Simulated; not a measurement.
AlN, response to strain

Base system: AlN in the wurtzite structure (space group P6_3mc, No. 186; a = 3.130 Å, c = 5.018 Å). Axes: x lies along a and z along c of the hexagonal cell.

Strains are applied to the cell and any free atomic positions relax.

The values are results of PBE (plane waves to 420 eV, PAW, without spin-orbit coupling), not measurements.

Notes on the quantities. energy relative to the base: free energy F.

```csv
uniaxial strain ε_xx (%),energy relative to the base (meV/atom)
0,0.0
0.6,0.4
1.2,1.7
1.8,?
2.4,6.8
3,10.6
```

Fit ΔE = Aε² + Bε³ (ε in %) to the rows shown and predict the withheld row.

Least squares on the printed values gives A = 1.18 and B = -0.0018 meV/atom (largest residual 0.0 meV/atom); this predicts 3.8 meV/atom, and the run gives 3.9 meV/atom, in agreement.

Whether these cells are dynamically stable was not tested.

The program is a quantum-chemistry and plane-wave code.
